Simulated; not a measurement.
A self-consistent single point of CrMo3 (R3m, 4 atoms in the cell) with the unnamed code.

Computed with PBEsol with spin-orbit coupling, PAW files made with PBE (plane waves; the unnamed code).

```xyz
4
Lattice="1.4343 0.8281 8.0602 -1.4343 0.8281 8.0602 0.0000 -1.6562 8.0602" Properties=species:S:1:pos:R:3 pbc="T T T"
Cr     0.0000     0.0000    21.1931
Mo     0.0000     0.0000     3.1689
Mo     0.0000     0.0000    17.0899
Mo     0.0000     0.0000     6.9095
```

Reference input (self-consistent single point, DFT, PBEsol, plane waves, PAW files made with PBE): basis.ecutwfc = 420 eV; kpoints.mp_grid.grid = 8 8 8; hamiltonian.xc = pbesol; hamiltonian.pseudopotentials = {kind: paw} (the program's default PAW files); scf.occupations.method = fermi_dirac; scf.occupations.width = 0.1 eV. This run's input differs from it in these lines:

Unnamed-code input:
```diff
@@ -16,3 +16,6 @@
   xc: pbesol
-  pseudopotentials: { paw: { folder: ./paw }, kind: paw }
+  pseudopotentials: { paw: { folder: ./paw }, kind: paw_fr }
+magnetization:
+  noncollinear: true
+  spin_orbit: true
 scf:
```

Output, abridged:

```
SCF iter   1: F=—  HF=-18055.315329 eV  |F-HF|=—  |Δ(HF+E_count)|=         —  Δρ=2.85e-1  dr2=2.46e2  dr2_m=0.00e0 (ungated)  ethr=3.10e-3  |M|=0.00e0 ∫|m|=0.00e0 μB  |m|>n=0.0e0 m-floor=0.0e0 τ_xc=0.0e0  β_m=0.30  ⟨swp⟩=5.8  Hψ=19346  notcnv=0
all-band conjugate gradients solve this SCF's bands
preconditioner: auto → Kerker (q_TF=auto, 2.717 Å⁻¹)
spin=Noncollinear: Kerker preconditioning applied to the charge; magnetization (m_x, m_y, m_z) channels mix plain (no charge-response kernel on spin).
   [... lines left out ...]
SCF iter  13: F=—  HF=-18043.468840 eV  |F-HF|=—  |Δ(HF+E_count)|=   7.02e-8  Δρ=1.17e-5  dr2=1.42e-7  dr2_m=0.00e0 (ungated)  ethr=3.39e-9  |M|=0.00e0 ∫|m|=0.00e0 μB  |m|>n=0.0e0 m-floor=0.0e0 τ_xc=0.0e0  β_m=0.66  ⟨swp⟩=1.0  Hψ=4418  notcnv=0  defer=2
SCF iter  14: F=-18043.468840 eV  HF=-18043.468840 eV  |F-HF|=2.44e-10  |Δ(HF+E_count)|=   6.23e-9  Δρ=8.05e-7  dr2=4.29e-10  dr2_m=0.00e0 (ungated)  ethr=1.79e-10  |M|=0.00e0 ∫|m|=0.00e0 μB  |m|>n=0.0e0 m-floor=0.0e0 τ_xc=0.0e0  ⟨swp⟩=5.5  Hψ=12155  notcnv=0
SCF 1 converged in 14 iterations: F = -18043.468840 eV  dr2 = 4.29e-10
Magnetization: |M| = 0.0000 μB,  M = (+0.0000, +0.0000, +0.0000) μB
Absolute magnetization: 0.0000 μB (∫|m|)
  site 0: m = (+0.0000, +0.0000, +0.0000) μB, |m| = 0.0000 μB  (R = 1.02 Å)
  site 1: m = (+0.0000, +0.0000, +0.0000) μB, |m| = 0.0000 μB  (R = 1.04 Å)
  site 2: m = (+0.0000, +0.0000, +0.0000) μB, |m| = 0.0000 μB  (R = 1.11 Å)
  site 3: m = (+0.0000, +0.0000, +0.0000) μB, |m| = 0.0000 μB  (R = 1.02 Å)
Free energy (F): -18043.468840 eV
Internal energy: -18043.334217 eV  (E = F + TS)
E sigma→0 (E₀):  -18043.401528 eV
Entropy (-TS):   -0.134623 eV (-33.656 meV/atom)
Fermi energy:    20.807416 eV
--- Forces (eV/Å), atoms counted from 1 ---
  atom   1  Cr     0.00000000     0.00000000     0.09226725
  atom   2  Mo     0.00000000    -0.00000000    -0.13404282
   [... lines left out ...]
  atom   4  Mo     0.00000000     0.00000000     0.00624905
--- Stress (GPa, compression-positive) ---
        5.959102       0.000000       0.000000
        0.000000       5.959102       0.000000
        0.000000       0.000000       6.469501
  P = ⅓ Tr σ = 6.1292 GPa (61.292 kbar)
  The stress holds the Pulay correction. Without it, at fixed plane waves, as pw.x and ABINIT print it: P = 6.0920 GPa
```

The run converged in 14 iterations. No starting moments were set, so the exchange-correlation magnetic field was held at zero: the zero moments are imposed, not a test for magnetism. Against the reference run the pressure moves little (6.05 to 6.13 GPa) and the largest force goes from 0.130 to 0.134 eV/Å.

The starting cell comes from a database of computed structures (which also holds hypothetical and non-ambient phases and stackings), without a prior relaxation at this level. Its lattice was rescaled by a random factor within 2.5 % of one. With a pressure of about 6 GPa the cell is away from its equilibrium volume at this level. The unnamed code's pressure includes its estimate of the finite-basis (Pulay) stress.

Cost on one core of a shared machine: roughly 50 s.
